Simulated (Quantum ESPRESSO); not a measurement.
**Variants of one calculation on Tc3Pt (P6_3/mmc, 8 atoms in the cell)**

```yaml
crystal:
  lattice:
    - [5.54366, 0.00000, 0.00000]
    - [-2.77183, 4.80095, 0.00000]
    - [0.00000, 0.00000, 4.39589]
  atoms:
    - { symbol: Tc, position: [0.15750, 0.31500, 0.25000] }
    - { symbol: Tc, position: [0.84250, 0.68500, 0.75000] }
    - { symbol: Tc, position: [0.84250, 0.15750, 0.75000] }
    - { symbol: Tc, position: [0.15750, 0.84250, 0.25000] }
    - { symbol: Tc, position: [0.68500, 0.84250, 0.25000] }
    - { symbol: Tc, position: [0.31500, 0.15750, 0.75000] }
    - { symbol: Pt, position: [0.33333, 0.66667, 0.75000] }
    - { symbol: Pt, position: [0.66667, 0.33333, 0.25000] }
```

Base run A: Quantum ESPRESSO 7.5 with PBEsol, GBRV 1.5 ultrasoft (PBESOL) pseudopotentials, self-consistent single point.

Its settings: ecutwfc = 40 Ry; ecutrho = 320 Ry; occupations = smearing; smearing = gauss; degauss = 0.0073499 Ry; potentials = {Tc: tc_pbesol_v1.uspp.F.UPF, Pt: pt_pbesol_v1.4.uspp.F.UPF}; K_POINTS = automatic 4 4 4 0 0 0; conv_thr = 1e-10 Ry; mixing_beta = 0.7.

The starting cell comes from a database of computed structures (which also holds hypothetical and non-ambient phases and stackings), without a prior relaxation at this level. Its lattice was rescaled by a random factor within 2.5 % of one. Spin polarisation is off. In the base run, with a pressure of about -11 GPa the cell is away from its equilibrium volume at this level. Without a gap this mesh is coarse (it stands for a supercell whose shortest vector is 18 Å).

ΔF is the free energy per atom less that of run A. A dash stands where there is no value to compare (another energy zero or no entropy term, no result, no spin, no clean gap, or a mesh too coarse for one). Absolute energies have different zeros for different potentials, functionals, Hubbard and dispersion terms and are not compared across them.

Runs:
- B: ecutwfc: 40 Ry → 85 Ry; ecutrho: 320 Ry → default; pseudopotentials: {Tc: tc_pbesol_v1.uspp.F.UPF, Pt: pt_pbesol_v1.4.uspp.F.UPF} → {Tc: Tc.upf, Pt: Pt.upf} [PseudoDojo fully relativistic norm-conserving (PBESOL)]
- C: conv_thr: 1e-10 Ry → 7.3e-10 Ry
- D: nbnd: default → 125
- E: vdw_corr: default → grimme-d3; dftd3_version: default → 3; dftd3_threebody: default → false [PBEsol-D3(0)]
- F: lattice scaled by 0.97; ecutwfc: 40 Ry → 24 Ry; ecutrho: 320 Ry → 192 Ry
- G: pseudopotentials: {Tc: tc_pbesol_v1.uspp.F.UPF, Pt: pt_pbesol_v1.4.uspp.F.UPF} → {Tc: tc_pbe_v1.uspp.F.UPF, Pt: pt_pbe_v1.4.uspp.F.UPF}; input_dft: default → wc [Wu-Cohen GGA]
- H: startingwfc: default → atomic
- I: force_symmorphic: default → true
- J: diagonalization: default → rmm-davidson
- K: pseudopotentials: {Tc: tc_pbesol_v1.uspp.F.UPF, Pt: pt_pbesol_v1.4.uspp.F.UPF} → {Tc: tc_pbe_v1.uspp.F.UPF, Pt: pt_pbe_v1.4.uspp.F.UPF}; input_dft: default → vdw-df2 [vdW-DF2]

| run | ΔF (meV/atom) | pressure (GPa) | largest force (eV/Å) | k-points | valence electrons |
|---|---|---|---|---|---|
| A | 0.00 | -10.76 | 0.077 | 12 | 122 |
| B | – | -10.60 | 0.000 | 12 | 126 |
| C | 0.00 | -10.76 | 0.077 | 12 | 122 |
| D | 0.00 | -10.76 | 0.077 | 12 | 122 |
| E | – | -17.19 | 0.087 | 12 | 122 |
| F | 356.3 | -6.63 | 0.612 | 12 | 122 |
| G | – | -8.32 | 0.042 | 12 | 122 |
| H | 0.00 | -10.76 | 0.077 | 12 | 122 |
| I | 0.00 | -10.76 | 0.077 | 13 | 122 |
| J | 0.00 | -10.76 | 0.077 | 12 | 122 |
| K | – | 19.94 | 0.303 | 12 | 122 |

Run G against A: The pressure goes from -10.76 to -8.32 GPa and the largest force goes from 0.077 to 0.042 eV/Å.

Run F against A: The free energy rises by 356 meV/atom, the pressure goes from -10.76 to -6.63 GPa and the largest force goes from 0.077 to 0.612 eV/Å. These are not the effects of compression alone: 24 Ry is too low for these potentials, and the incomplete basis raises the energy and makes the computed pressure too low (Pulay stress), which hides much of the rise that compression brings.

Run E against A: The pressure goes from -10.76 to -17.19 GPa and the largest force goes from 0.077 to 0.087 eV/Å.
